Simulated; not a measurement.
BP (Imm2), the program with PBE with spin-orbit coupling, rigid bands: Condition of this run: uniaxial stress along [110] of -4 GPa (compression positive) (the target of the relaxation). band gap 1.10 eV, N_c = 1.50e19 cm⁻³ and N_v = 1.14e19 cm⁻³ at 300 K, conductivity masses along z (a = (0.01, 2.27, 2.25) Å; b = (2.27, 0.01, 2.25) Å; c = (2.28, 2.28, 0.00) Å) of 1.45 mₑ (electrons) and 0.444 mₑ (holes). Take k_BT = 0.02585 eV.

**Question.** What thermal injection velocity √(2k_BT/πm) limits a ballistic channel along the direction named?

**Answer.** 4.47e6 cm/s for electrons and 8.07e6 cm/s for holes, a ratio of √(m_h/m_e) = 0.553, for dilute carriers.

**Question.** A film of it is 8 nm thick, with its normal along the direction named. Estimate the confinement energies in an infinite well.

**Answer.** ħ²π²/(2m t²) = 0.376 eV·nm²/(m/mₑ × t²) gives 4.05 meV for electrons and 13.2 meV for holes, so the gap would widen to about 1.12 eV. Finite barriers and nonparabolic bands lower this, and with several valleys or bands the heaviest mass along the normal sets the lowest level, not this average.

**Question.** Find the intrinsic carrier density and the intrinsic Fermi level.

**Answer.** n_i = √(N_c N_v) exp(−E_g/2k_BT) = 1.31e19 × exp(−21.27) = 7.5e9 cm⁻³. The level lies (k_BT/2) ln(N_v/N_c) = -4 meV from mid-gap (positive towards the conduction band). Each 0.1 eV added to the gap lowers n_i by a factor of 6.9.

Rigid, parabolic bands with the computed gap; masses take one relaxation time for all states. Geometry: cell and atoms relaxed with PBEsol.
